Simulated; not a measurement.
# By hand: energy of one form of Ti over another

We look at the energy of one form of Ti over another. The value is E(A) − E(B), in meV per atom.

A: Ti (diamond, Fd-3m), 2 atoms in the cell; this is a structure built by hand that this text hasn't matched to a measured one; spin state with PBE: parallel moments, net moment 4.5 μB a cell.
```
CELL_PARAMETERS angstrom
      0.00000     3.01473     3.01473
      3.01473     0.00000     3.01473
      3.01473     3.01473     0.00000
ATOMIC_POSITIONS crystal
  Ti 0.00000 0.00000 0.00000
  Ti 0.25000 0.25000 0.25000
```

B: Ti (hcp, P6₃/mmc), 2 atoms in the cell; spin state with PBE: run without spin. Conventional cell: a = b = 2.939 Å, c = 4.656 Å, α = β = 90.00°, γ = 120.00°.

The program with PAW potentials; structures come from PBE relaxations, nuclei static, no net charge. The program runs with its default PAW set. A dispersion term (D3(BJ), or D4 for r2SCAN) was computed beside these levels and is taken off wherever the name lacks it. No search over spin orders was made beyond those shown. No phonons were computed, so the higher form may be unstable once its symmetry is let go.

Total energies of the cells in eV, at zero smearing width. They compare only within one column; the weights balance every element.

```json
[
 {"cell": "A: Ti (diamond)", "atoms": "2", "weight": "+1", "PBE": "-4995.03284"},
 {"cell": "B: Ti (hcp)", "atoms": "2", "weight": "−1", "PBE": "-4999.33128"}
]
```

PBE: (-4995.03284) − (-4999.33128) = 4.298 eV; dividing by 2 atoms gives 2149 meV/atom.
